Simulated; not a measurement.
# A short convergence ladder for RbSrCO₃F (P-6m2, 7 atoms in the cell)

```
CELL_PARAMETERS angstrom
      5.39096     0.00000     0.00000
     -2.69548     4.66871     0.00000
      0.00000     0.00000     4.87987
ATOMIC_POSITIONS crystal
  Rb 0.66667 0.33333 0.00000
  Sr 0.00000 0.00000 0.50000
  C  0.33333 0.66667 0.50000
  O  0.47335 0.94670 0.50000
  O  0.47335 0.52665 0.50000
  O  0.05330 0.52665 0.50000
  F  0.00000 0.00000 0.00000
```

Base method: LDA (PW92), default PAW files made with PBE (plane waves).

Base settings: basis.ecutwfc = 30.9 Ry; kpoints.mp_grid.grid = 5 5 5; hamiltonian.xc = lda; hamiltonian.pseudopotentials = {kind: paw} (the program's default PAW files); scf.occupations.method = fermi_dirac; scf.occupations.width = 0.0015 Ry.

Core times come from one kind of shared machine, to one figure; runs under 30 s give none.

**The force threshold of a relaxation**

On RbSrCO₃F (P3m1, 7 atoms in the cell): one atom moved by 0.15 angstrom.

In this ladder: relax = atoms.

The mesh stays at the base's, so the ladder's end is converged at best in this setting alone.

Only quantities that move along the ladder and can be compared are tabulated.

| relax.f_tol | largest force left (eV/Å) | relaxation steps | core time / last (rough) |
|---|---|---|---|
| 0.2 eV/Å | 0.0062 | 5 | 0.7 |
| 0.05 eV/Å | 0.0075 | 6 | 0.8 |
| 0.02 eV/Å | 0.0081 | 6 | 0.8 |
| 0.005 eV/Å | 0.0006 | 7 | 0.9 |
| 0.001 eV/Å | 0.0005 | 8 | 1 |

Coarsest relax.f_tol that holds the largest force left within 0.005 eV/Å of the last step, with all finer ones: 0.005 eV/Å; the step before is off by 0.0076 eV/Å.

On the base run: the starting cell comes from a database of computed structures (which also holds hypothetical and non-ambient phases and stackings), without a prior relaxation at this level. Its lattice was rescaled by up to half a per cent. In the base run, with a pressure of about -7 GPa the cell is away from its equilibrium volume at this level. In the base run, forces exceed 1 eV/Å.

Keys are those of the program.
